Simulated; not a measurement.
Pressure series in AgRhO2

The reference is AgRhO2 (space group R-3m, No. 166; a model cell, its experimental status unchecked).

```yaml
crystal:
  lattice:
    - [1.55300, 0.89662, 6.28409]
    - [-1.55300, 0.89662, 6.28409]
    - [0.00000, -1.79325, 6.28409]
  atoms:
    - { symbol: Ag, position: [0.00000, 0.00000, 0.00000] }
    - { symbol: Rh, position: [0.50000, 0.50000, 0.50000] }
    - { symbol: O, position: [0.11327, 0.11327, 0.11327] }
    - { symbol: O, position: [0.88673, 0.88673, 0.88673] }
```

Cell and atoms are relaxed at each pressure.

All numbers come from PBE (PAW, no spin-orbit coupling).

Notes on the quantities. enthalpy: H = E + PV relative to the base's energy.

```tsv
variant	band gap	shortest interatomic distance	enthalpy
base	0.45 eV	3.886 bohr	–
pressure −2 GPa	0.42 eV	3.900 bohr	-0.17 eV/atom
pressure −1 GPa	0.44 eV	3.893 bohr	-0.08 eV/atom
pressure 3 GPa	0.47 eV	3.867 bohr	+0.24 eV/atom
pressure 7 GPa	0.49 eV	3.844 bohr	+0.56 eV/atom
pressure 15 GPa	0.52 eV	3.805 bohr	+1.17 eV/atom
pressure 30 GPa	0.58 eV	3.750 bohr	+2.26 eV/atom
pressure 50 GPa	0.53 eV	3.699 bohr	+3.62 eV/atom
pressure 75 GPa	___	___	+5.20 eV/atom
pressure 100 GPa	0.11 eV	3.609 bohr	+6.69 eV/atom
```

What belongs in the blanks?


- pressure 75 GPa, band gap: 0.32 eV
- pressure 75 GPa, shortest interatomic distance: 3.654 bohr

Load acts through the strain it causes; cell and atoms are relaxed under it. Stability against distortions was not tested. No other phases were tried under pressure. The zero or small gap of AgRhO2 under pressure 100 GPa can change with the level of theory.
